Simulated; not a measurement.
Checking a run of the unnamed code on the (100) slab of Cl2 (cut from a parent of space group no. 64; 16 atoms in the cell). The aim is a self-consistent single point with DFT, PBE, plane waves, PAW files.

The input file:

Unnamed-code input:
```yaml
crystal:
  lattice:
    - [4.121935, 0.000000, 0.000000]
    - [0.000000, 8.416684, 0.000000]
    - [0.000000, 0.000000, 21.792600]
  atoms:
    - { symbol: Cl, position: [0.614520, 0.604750, 0.275323] }
    - { symbol: Cl, position: [0.385480, 0.395250, 0.275323] }
    - { symbol: Cl, position: [0.885480, 0.104750, 0.275323] }
    - { symbol: Cl, position: [0.114520, 0.895250, 0.275323] }
    - { symbol: Cl, position: [0.114520, 0.604750, 0.425108] }
    - { symbol: Cl, position: [0.885480, 0.395250, 0.425108] }
    - { symbol: Cl, position: [0.385480, 0.104750, 0.425108] }
    - { symbol: Cl, position: [0.614520, 0.895250, 0.425108] }
    - { symbol: Cl, position: [0.614520, 0.604750, 0.574892] }
    - { symbol: Cl, position: [0.385480, 0.395250, 0.574892] }
    - { symbol: Cl, position: [0.885480, 0.104750, 0.574892] }
    - { symbol: Cl, position: [0.114520, 0.895250, 0.574892] }
    - { symbol: Cl, position: [0.114520, 0.604750, 0.724677] }
    - { symbol: Cl, position: [0.885480, 0.395250, 0.724677] }
    - { symbol: Cl, position: [0.385480, 0.104750, 0.724677] }
    - { symbol: Cl, position: [0.614520, 0.895250, 0.724677] }
basis:
  ecutwfc: 30
kpoints:
  mp_grid: { grid: [5, 3, 1] }
hamiltonian:
  xc: pbe
  pseudopotentials: { paw: { folder: ./paw }, kind: paw }
scf:
  occupations: { method: cold, width: 0.01 Ry }
output:
  forces: true
  eigenvalues: true
  stress: true
```

The program printed (abridged):

```
WARN basis.ecutwfc = 30 eV is below the records' recommended cutoff, and the density's cutoff is lower with it unless basis.ecutrho_ratio is high enough to …
WARN dft: RAYON_NUM_THREADS=1 ignored (pool sized by the plan → 1); use --threads N
Pseudopotentials: kind: paw
Pseudopotential: Cl, paw, valence charge 7
Crystal: 16 atoms, lattice volume = 756.051 Å³
Basis set: ecut = 30 eV, 279 PW (Γ), exchange–correlation on 16×32×80 points (8 copies of the dense FFT grid, shifted against one another)
Bands: 72, of which v1, the nominal top of the filled ones, is band 56 counted from 1 (55 counted from 0)
Symmetry: 8 space group operations
Space group: Pcca (ITA 54), of the structure as read, at distance tolerance 9.1e-5 Å
k-points: 6 of 15
Initial density: superposition of atomic densities (neutral atoms: chi_scale 0, normalization atom)
Initial wavefunctions: pseudopotential atomic-orbital guess
Eigensolver: davidson
Functional: x = pbe(κ = 0.804, μ = 0.2195149727645171), c = pbe(β = 0.06672455060314922)
SCF iter   1: F=—  HF=-16580.582873 eV  |F-HF|=—  |Δ(HF+E_count)|=         —  Δρ=2.36e-1  dr2=8.49e2  ethr=3.10e-3  ⟨swp⟩=2.3  Hψ=1750  notcnv=0
all-band conjugate gradients solve this SCF's bands
preconditioner: auto → LDOS
SCF iter   2: F=—  HF=-16168.767106 eV  |F-HF|=—  |Δ(HF+E_count)|=    4.12e2  S|Δr|=   1.22e-1  Δρ=5.75e-2  dr2=5.83e1  ethr=3.10e-3  ⟨swp⟩=4.5  Hψ=1308  notcnv=0  defer=40
   [... lines left out ...]
SCF iter  15: F=-16123.374302 eV  HF=-16123.374302 eV  |F-HF|=1.64e-11  |Δ(HF+E_count)|=   2.39e-7  S|Δr|=   2.68e-5  Δρ=3.30e-7  dr2=1.74e-9  ethr=8.93e-11  ⟨swp⟩=24.8  Hψ=3615  notcnv=0
Mixer restart at iter 15: flushing history
SCF iter  16: F=—  HF=-16123.375013 eV  |F-HF|=—  |Δ(HF+E_count)|=         —  Δρ=1.57e-6  dr2=1.51e-7  ethr=1.55e-12  ⟨swp⟩=2.0  Hψ=701  notcnv=0
SCF iter  17: F=-16123.375013 eV  HF=-16123.375013 eV  |F-HF|=1.47e-7  |Δ(HF+E_count)|=   2.63e-7  S|Δr|=   2.25e-9  Δρ=1.04e-6  dr2=2.03e-8  ethr=1.55e-12  ⟨swp⟩=1.5  Hψ=1504  notcnv=0
SCF 1 converged in 17 iterations: F = -16123.375013 eV  dr2 = 2.03e-8
Stability not checked (fill_not_monotonic)
Free energy (F): -16123.375013 eV
F+E_penalty+E_count: -16123.375013 eV  (lagrangian_ev)
Internal energy: -16123.375013 eV  (E = F + TS)
E sigma→0 (E₀):  -16123.375013 eV
Fermi energy:    1.278160 eV
Smearing:        width narrowed from 0.1361 eV (input) to 0.0847 eV after iteration 15, whose occupations did not sum to the number of electrons (Fermi level …
--- Forces (eV/Å), atoms counted from 1 ---
   [... lines left out ...]
  atom  16  Cl    19.05650024   -36.03779140    -1.45219970
--- Stress (GPa, compression-positive) ---
        8.526841      -0.000000       0.000000
       -0.000000      78.250458       0.000000
        0.000000       0.000000     -18.711095
  P = ⅓ Tr σ = 22.6887 GPa (226.887 kbar)
  The stress holds the Pulay correction. Without it, at fixed plane waves, as pw.x and ABINIT print it: P = -172.6396 GPa
```

Q: Is this run sound? If not, what is wrong?

A: The run is not sound. The fault is this: a cutoff meant in Ry typed as a bare number, read as eV. A bare number is read in the key's own unit, and eV, Ry (13.6 eV) and Ha (27.2 eV) lie far apart, so the setting ends up far from the one that was meant. To fix it, convert the value to the unit that the key expects. The run converged in 17 iterations without an error; against the sound input the free energy goes up by 71.8 eV/atom, the largest force goes from 0.435 to 40.79 eV/Å and the gap on the mesh goes from 2.284 to 0.651 eV.

An input that runs soundly differs in these lines (not the only fix; some lines may just follow from the change or write a value another way):
```diff
-basis:
-  ecutwfc: 30
```

With that input, the run converged in 7 iterations: free energy E − TS (on the zero of these files) -17271.6960 eV; top of the valence band (on the code's own zero) -2.43 eV; gap on the k-point mesh 2.28 eV; pressure averaged over the cell with its vacuum 0.83 GPa; largest force (vector length) 0.435 eV/Å (DFT, PBE, plane waves, PAW files).

On the sound input: the starting cell comes from a database of computed structures (which also holds hypothetical and non-ambient phases and stackings), without a prior relaxation at this level. The slab is cut from that crystal, and its faces are unrelaxed. Its lattice was rescaled in the plane by a random factor within 2.5 % of one. Spin polarisation is off, though cut faces can carry moments; a gap of a slab can lie between surface states.
